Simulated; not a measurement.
## Antifluorite Na₂S

Level of theory: r²SCAN (plane waves, PAW).

Numerical settings: plane-wave cutoff 560 eV, 10×10×10 k mesh, Fermi–Dirac smearing 0.01 eV, scalar-relativistic PAW data made under PBE.

Cell (relaxed at this level):

```xyz
3
Lattice="0.0000 3.2557 3.2557 3.2557 0.0000 3.2557 3.2557 3.2557 0.0000" Properties=species:S:1:pos:R:3 pbc="T T T"
Na     1.6278     1.6278     1.6278
Na     4.8835     4.8835     4.8835
S      0.0000     0.0000     0.0000
```

* **bulk modulus**: 30.7 GPa
* **band gap**: 3.09 eV (direct)
* **pressure derivative B′ of the bulk modulus**: 4.3

It cost roughly 50 core-seconds of CPU time.

The program is a first-principles code.
